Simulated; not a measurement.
We look at the energy of the reaction as written. Reaction: 2 cell B → cell A. Negative: the products are lower in energy.

Cell A: a sheet of composition Cr2, 2 atoms, hexagonal cell of 3.55 Å (10.9 Å²), symmetry P6/mmm, 0.0 Å thick under 16 Å of vacuum, in-plane vectors relaxed; planes from bottom to top: Cr2, all atoms in one plane; a model cell; spin state with PBE: no moments, k-point mesh 18×18×1.
```
Cr
1.0
    3.55379     0.00000     0.00000
   -1.77690     3.07767     0.00000
    0.00000     0.00000    16.00000
Cr
2
Cartesian
  0.00000   2.05178   8.00000
  1.77690   1.02589   8.00000
```

Cell B: a sheet of composition Cr, 1 atom, hexagonal cell of 2.34 Å (4.7 Å²), symmetry P6/mmm, 0.0 Å thick under 16 Å of vacuum, in-plane vectors relaxed; planes from bottom to top: Cr; a model cell; spin state with PBE: no moments, k-point mesh 30×30×1.
```xyz
1
Lattice="2.3404 0.0000 0.0000 -1.1702 2.0268 0.0000 0.0000 0.0000 16.0000" Properties=species:S:1:pos:R:3 pbc="T T T"
Cr     0.0000     0.0000     8.0000
```

All numbers come from an electronic-structure code, plane waves with PAW, the program's default PAW set, cutoff 420 eV. The structures are at rest with PBE. Neutral cells; Fermi-Dirac smearing of at most 0.10 eV in the solids, energies taken to zero width. A dispersion term (D3(BJ), or D4 for r2SCAN) was computed beside these levels and is taken off wherever the name lacks it. No zero-point or thermal terms. Both chromium sheets were started with parallel moments and lost them; antiferromagnetic orders, which may lie lower, weren't tried, so the value holds for the non-magnetic sheets. The cells' k-point meshes differ in density, so the last digit is unsettled. Cell A has symmetry P6/mmm and got no random move, so less symmetric positions, which may lie lower, weren't tried. Cell B has a single atom, so it has no internal positions to relax.

Give the value at the level PBE.

1.53 eV, for 2 cell B → cell A.
